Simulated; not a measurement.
The program is run on Cs₂CuBrCl₃ (I4mm, 7 atoms in the cell), and the run fails. The aim is a self-consistent single point with DFT, PBEsol, plane waves, PAW files made with PBE.

Cell that was meant: a = 9.2498 Å, b = 9.2498 Å, c = 9.2498 Å, α = 147.71°, β = 147.71°, γ = 46.31°.

Part of the input:

Input:
```yaml
    - [-2.572025, 2.572025, 8.504600]
    - [2.572025, -2.572025, 8.504600]
    - [2.572025, 2.572025, -8.504600]
 atoms:
    - { symbol: Cs, position: [0.636890, 0.636890, 0.000000] }
    - { symbol: Cs, position: [0.364310, 0.364310, 0.000000] }
    - { symbol: Cu, position: [0.996580, 0.996580, 0.000000], spin: 1.0 }
[...]
  mp_grid: { grid: [9, 9, 9] }
hamiltonian:
  xc: pbesol
  pseudopotentials: { kind: paw }
magnetization:
  spin_polarized: true
scf:
```

Output, abridged:

```
Error: YAML parse error: error: line 3 column 3: crystal: missing field `atoms` (a structure is typed as `lattice` and `atoms`, a molecule's as `atoms` in Å alone, or read from a run's directory, `checkpoint`)
 --> <input>:3:3
  |
1 | # Cs2CuBrCl3
2 | crystal:
3 |   lattice:
  |   ^ crystal: missing field `atoms` (a structure is typed as `lattice` and `atoms`, a molecule's as `atoms` in Å alone, or read from a run's directory, `checkpoint`)
4 |     - [-2.572025, 2.572025, 8.504600]
5 |     - [2.572025, -2.572025, 8.504600]
  |
```

Task: Read the log: what does the program object to, and what is the fix?

Result: The fault is broken indentation. In YAML the indentation decides which section a key belongs to. To fix it, restore the indentation. The program stopped before any SCF iteration.

The indentation is restored as follows:
```diff
- atoms:
+  atoms:
```

With the indentation restored, the run converged in 17 iterations: free energy E − TS (on the zero of these files) -23688.7291 eV; Fermi level (on the code's own zero) 3.40 eV; pressure -1.48 GPa; largest force (vector length) 0.275 eV/Å; size of the cell's spin moment 0.81 μB (DFT, PBEsol, plane waves, PAW files made with PBE).

On the sound input: the starting cell comes from a database of computed structures (which also holds hypothetical and non-ambient phases and stackings), without a prior relaxation at this level. With one magnetic atom in the cell only a parallel order is possible. The program's pressure includes its estimate of the finite-basis (Pulay) stress.
